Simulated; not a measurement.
Ru(0001), 3 layers, surface cell 8.1 x 8.1 Å, 4x4x1 k points. Geometries come from PBE-D3(BJ) (plane waves to 420 eV, PAW). The slab states were run without spin polarisation. No spin-orbit coupling. Energies are electronic; tops by NEB or saddle search, between relaxed ends that need not be the lowest states, on an unconverged cell and mesh. The saddle order is not shown.

Step: Br adatom hops from its lowest site to the site near above Ru of a lower layer.

Q: The k mesh is made denser (doubled along each surface axis, or two more points from three on) for single points on the same geometries. What does that buy, and at what cost?

A: The barrier goes from 0.18 eV to 0.18 eV and the reaction energy from +0.04 eV to +0.05 eV, for roughly 2.2 times the cost of a single point.
